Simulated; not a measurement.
**A computed series for Cu3Au: response to strain**

Take Cu3Au in the Cu3Au type structure (space group Pm-3m, No. 221; relaxed with 0.1 eV smearing) as the base.

```yaml
crystal:
  lattice:
    - [3.73461, 0.00000, 0.00000]
    - [0.00000, 3.73461, 0.00000]
    - [0.00000, 0.00000, 3.73461]
  atoms:
    - { symbol: Cu, position: [0.00000, 0.50000, 0.50000] }
    - { symbol: Cu, position: [0.50000, 0.50000, 0.00000] }
    - { symbol: Cu, position: [0.50000, 0.00000, 0.50000] }
    - { symbol: Au, position: [0.00000, 0.00000, 0.00000] }
```

Cartesian axes are those of the cell as printed.

Strains are applied to the cell and any free atomic positions relax; under biaxial strain the out-of-plane vector relaxes too.

Method: DFT with r2SCAN, PAW potentials and a 500 eV plane-wave cutoff, scalar-relativistic without spin-orbit coupling.

Candidates:
(a) isotropic strain +0.71 %
(b) biaxial strain +0.54 %, plane normal [001], relaxed out of plane
(c) isotropic strain +2.41 %

Notes on the quantities. energy relative to the base: free energy F.

Question: Order them by energy relative to the base, lowest first.

Answer: (b) biaxial strain +0.54 %, plane normal [001], relaxed out of plane (+0.3 meV/atom), (a) isotropic strain +0.71 % (+2.9 meV/atom), (c) isotropic strain +2.41 % (+31 meV/atom)

Stability against distortions was not tested. All final runs are without spin polarisation.
